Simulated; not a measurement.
## HgSe: strain along the normal

HgSe (zinc blende, F-43m, 30.664 Å³/atom at rest) under an equal strain ε in the (111) plane with the normal axis free, as in a coherent film. PBE in a plane-wave DFT program (PAW, default set), 420 eV, 13×13×13 Γ-centred mesh, Fermi-Dirac smearing 0.05 eV; ions are relaxed within the symmetry of each cell.

Here s stands for strain and y for normal strain.

| strain (%) | normal strain (%) |
|---|---|
| -1.25 | 1.02 |
| -0.83 | 0.67 |
| -0.42 | 0.33 |
| 0.00 | 0.00 |
| 0.42 | -0.33 |
| 0.83 | -0.64 |
| 1.25 | -0.96 |
| 2.50 | ? |

Question: Using a straight line, estimate the missing y at s = 2.50 from the other rows, showing the fit.

Answer: Means: s 0, y 0.013. About the means, the sum of products is -3.8395 and the sum of squares of s is 4.8556; the slope is their ratio. Least squares gives y = 0.013 - 0.7907·s. Residuals (row less fit): 0.019, 0.001, -0.015, -0.013, -0.011, 0.003, 0.015; standard error 0.015 (degrees of freedom: 5). The slope, -0.79 ± 0.01, is the elastic response of the normal axis. At the withheld row, y = 0.013 - 0.7907 × 2.50 = -1.964%. The calculation gives -1.88%, 0.084% above the prediction (2.9 % of the range of y in the table). The row lies outside the fitted rows, so this is an extrapolation. From the scatter of the fitted rows alone, a prediction at this place has a standard error of 0.023%, so the miss is 3.7 times that.

One order more, fitted to all 13 runs of the series, follows each within 0.01, so the miss is the next term of a smooth law. This level leaves no gap over 0.05 eV at strain -1.25, -0.83, -0.42, 0.00, 0.42, 0.83, 1.25, 2.50, where the mesh may be coarse. Rows are the converged runs of the series near zero and its far end; series whose fitted rows scatter by over a few per cent of the range, as at a crossing or softening among them, aren't shown in this form. Most that stay on the fit to the last digits aren't either.
